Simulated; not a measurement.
## MgSe, pressure series

Start from MgSe in the rock salt structure (space group Fm-3m, No. 225; a = 5.391 Å).

Cell and atoms are relaxed at each pressure.

Level of theory: LDA (PAW, spin-orbit coupling left out).

```tsv
change	band gap	volume per atom
base	1.72 eV	19.59 Å³
pressure −2 GPa	1.67 eV	20.20 Å³
pressure −1 GPa	1.69 eV	19.88 Å³
pressure 0.9 GPa	1.74 eV	19.34 Å³
pressure 2.1 GPa	1.76 eV	19.04 Å³
pressure 4.5 GPa	1.81 eV	18.49 Å³
pressure 9 GPa	?	?
pressure 15 GPa	1.97 eV	16.74 Å³
pressure 22.5 GPa	2.05 eV	15.86 Å³
pressure 30 GPa	2.12 eV	15.16 Å³
```

Question: Fill in the withheld entries from the trend.

Answer: 
- pressure 9 GPa, band gap: 1.89 eV
- pressure 9 GPa, volume per atom: 17.64 Å³

Load acts through the strain it causes; cell and atoms are relaxed under it. Stability against distortions was not tested. Competing high-pressure phases were not computed.
